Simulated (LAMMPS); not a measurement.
Consider a symmetric tilt boundary about [001] in Al (fcc), boundary plane (320) of one grain on (3-20) of the other (0 K).

All values are model results, not measurements: classical force field (static), pair style meam, file MoCoNiVFeAlCr_2nn.meam, run in LAMMPS.

boundary energy (lowest found): 0.481 J/m²
excess volume: 0.32 Å
Σ: 13
rotation about the axis: 67.38 °
disorientation (full cubic symmetry): 22.62 °
largest excess energy of an atom: 0.16 eV
lattice constant at 0 K: 4.045 Å
cost: very roughly 2.2 core-minutes

Potential: file MoCoNiVFeAlCr_2nn.meam of the LAMMPS distribution; its header cites Wang, J., Kwon, H., Kim, H.S. et al. A neural network model for high entropy alloy design. npj Comput Mater 9, 60 (2023).
